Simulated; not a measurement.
Symmetric slabs, relaxed from ideal cuts in 1x1 cells, of elemental solids: surface energy (J/m²) by functional, in the program (plane waves, PAW). All structures are PBE's; the other columns are single points with references at the same level. No spin-orbit coupling, Hubbard U or dispersion.

| system | PBE | LDA | PBEsol | RPBE | r2SCAN |
|---|---|---|---|---|---|
| hcp Zn (31-41), ideal cut with outer spacing 0.10 Å | 0.70 | 1.03 | 0.94 | 0.54 | 0.88 |
| hcp Mg (31-41), ideal cut with outer spacing 0.13 Å | 0.70 | 0.78 | 0.77 | 0.64 | 0.78 |
| hcp Zn (31-42), ideal cut with outer spacing 0.20 Å | 0.78 | 1.12 | 1.03 | 0.62 | 0.98 |
| fcc Au (321), ideal cut with outer spacing 0.56 Å | 0.87 | 1.37 | (withheld) | 0.64 | 1.06 |
| hcp Cd (30-31), ideal cut with outer spacing 0.43 Å | 0.24 | 0.42 | 0.37 | 0.14 | 0.33 |
| hcp Mg (31-40), ideal cut with outer spacing 0.51 Å | 0.67 | 0.75 | 0.75 | 0.62 | (withheld) |
| hcp Tl (30-32), ideal cut with outer spacing 0.97 Å | 0.27 | 0.44 | (withheld) | 0.17 | 0.35 |

Q: Complete the blanks.

A: 
- fcc Au (321), ideal cut with outer spacing 0.56 Å, PBEsol: 1.21
- hcp Mg (31-40), ideal cut with outer spacing 0.51 Å, r2SCAN: 0.75
- hcp Tl (30-32), ideal cut with outer spacing 0.97 Å, PBEsol: 0.38

The rows are a random draw from the class, without slabs that broke up, higher cuts of a face and adsorbates that left their site. Mean shift from PBE over these rows: LDA 0.24 J/m² (from 0.08 to 0.50, 7 rows); PBEsol 0.17 J/m² (from 0.07 to 0.33, 7 rows); RPBE -0.12 J/m² (from -0.23 to -0.05, 7 rows); r2SCAN 0.13 J/m² (from 0.08 to 0.20, 7 rows).

The program is a code for electronic structure.
